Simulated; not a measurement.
Model: Si(111) 1x1 surface, 6 top atoms, 3 bilayers, bottom bilayer H-capped and fixed, every top atom capped by F; cell 11.5 x 6.6 Å; about 7 Å thick over the host's atoms, 18 atoms held. Method: PBE-D3(BJ) (plane waves to 420 eV, PAW). k mesh 1 x 2 x 1. The lowest state named at the end was run with spin polarisation and ended without a moment. A thicker slab, a larger cell or a denser mesh can move such energies by a tenth of an eV or more. All energies are electronic energies at 0 K, without vibrations. Each state was relaxed from one prepared geometry.

One SiH2 a cell is brought to Si(111):F. Relaxed result near the molecule:

```
atom    x (Å)  y (Å)   z (Å)
------  -----  -----  ------
Si(1)   1.879  3.321   9.511
F(15)   1.719  3.240  11.125
Si(16)  3.837  6.702   9.517
Si(17)  5.787  3.321   9.466
Si(18)  5.778  7.738   8.752
Si(19)  3.830  4.452   8.878
F(30)   3.713  6.956  11.146
F(31)   5.913  3.175  11.153
Si(32)  7.705  6.667   9.521
Si(35)  7.690  4.454   8.753
F(46)   7.865  6.772  11.135
Si(b0)  5.099  4.965  12.081
H(b1)   3.859  4.467  11.309
H(b2)   5.704  5.550  10.760
```

Problem. What is the adsorption energy against the free SiH2 and the slab before, and how much of it is dispersion?

Solution. -0.81 eV (negative: bound); the D3 term gives -0.42 eV of it. Its closest contacts to the rest of the cell: Si(b0)...F(31) 2.17 Å, H(b2)...F(31) 2.42 Å, H(b1)...Si(19) 2.43 Å.

This adsorbed state lies 2.31 eV over the lowest one found with the same atoms. That one is no better adsorption site but the product of a reaction: SiH2 has inserted into a Si-F bond, and F(31) has left its surface Si atom.
